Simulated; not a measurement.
**Cotunnite ZrO2 (model structure)**

Level of theory: PBEsol (plane waves, PAW).

Run with plane-wave cutoff 500 eV, 10×6×6 k mesh (along the axes of the cell as run), gaussian smearing 0.02 eV, scalar-relativistic PAW data made under PBE.

Cell (relaxed at this level):

ZrO2 is taken in the orthorhombic space group Pnma (No. 62), Pearson symbol oP12. Conventional cell: a = 5.5527 Å, b = 3.3193 Å, c = 6.4717 Å, α = β = γ = 90.00°. Zr on 4c sees 5 O at 2.130–2.172 Å and 2 O at 2.288 Å and 2 O at 2.541 Å. O1 on 4c is surrounded by 4 Zr at 2.130–2.161 Å (tetrahedral). O2 on 4c has 1 Zr at 2.172 Å and 2 Zr at 2.288 Å and 2 Zr at 2.541 Å. (Neighbours: up to the widest gap in distance over summed covalent radii, below 1.35, at either atom; cation-cation and far metal-metal contacts left out.)

band gap: 2.83 eV (on the SCF k mesh)

Note: the relaxation could raise the start's symmetry but not lower it, so the cell can be a saddle point.

Spin–orbit coupling is not included.

The computed numbers hold no vibrational or temperature effects.

It cost around 4 core-minutes (rough) of CPU time.

A model structure was made by putting elements into a prototype or built by hand; it is no filed structure, need not be a known phase, and can be a saddle point held by its symmetry.
